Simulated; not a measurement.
Faces of silicon at Δμ(H) = −0.8 eV, no Cl: the lowest computed structure of each face and its surface energy. Each slab's bottom is built like the top and closed by H; its share is half the symmetric H-closed slab's excess energy. Atoms count from the bulk crystal, ½ H2 and ½ Cl2 at 0 K; no zero-point or thermal terms; pairs are counted per 2x2 cell on (100) and per doubled 1x1 cell on (112), (113) and (115), and larger reconstructions are left out. Small differences also carry the error of unlike k-meshes.

Calculation: PBE (plane waves to 420 eV, PAW).

```tsv
face	area of the 1x1 cell (Å²)	structures tried	lowest structure	γ (J/m²)
(100)	15.0	10	2 pairs of surface atoms bonded, H on every dangling bond	1.11
(110)	21.2	4	H on every dangling bond	1.35
(111)	13.0	5	H on every dangling bond	[?]
(112)	36.6	4	1 pair of surface atoms bonded, H on every dangling bond	[?]
(113)	24.8	13	1 pair of surface atoms bonded, H on every dangling bond	[?]
(115)	38.9	20	2 pairs of surface atoms bonded, H on every dangling bond	[?]
```

Fill in the missing entries.


- (111), γ (J/m²): 1.10
- (112), γ (J/m²): 1.25
- (113), γ (J/m²): 1.26
- (115), γ (J/m²): 1.23
